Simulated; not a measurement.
```xyz
2
Lattice="0.0000 2.9321 2.9321 3.1281 0.0000 2.9321 3.1281 2.9321 0.0000" Properties=species:S:1:pos:R:3 pbc="T T T"
P      4.6922     4.3982     4.3982
In     0.0000     0.0000     0.0000
```

No spin polarisation.

Method: DFT with PBE, PAW potentials and a 420 eV plane-wave cutoff, spin-orbit coupling left out, earlier PAW set. k-mesh 10×10×10 (Γ-centred); smearing 0.05 eV (Fermi–Dirac).

Question: Predict the band gap, valence-band top at Γ and gap character.

Answer: The band gap is 0.22 eV and the valence-band top at Γ (three highest levels, from the VBM) is 0.00, 0.00, -0.32 eV. The gap character is direct at Γ.

Load acts through the strain it causes; cell and atoms are relaxed under it. Beyond what the load breaks, stability against distortions was not tested. The cell was made from InP in the zinc blende structure (space group F-43m, No. 216) by this change: uniaxial stress, 3 GPa tension along x. The zero or small gap of InP under uniaxial stress, 3 GPa tension along x can change with the level of theory.
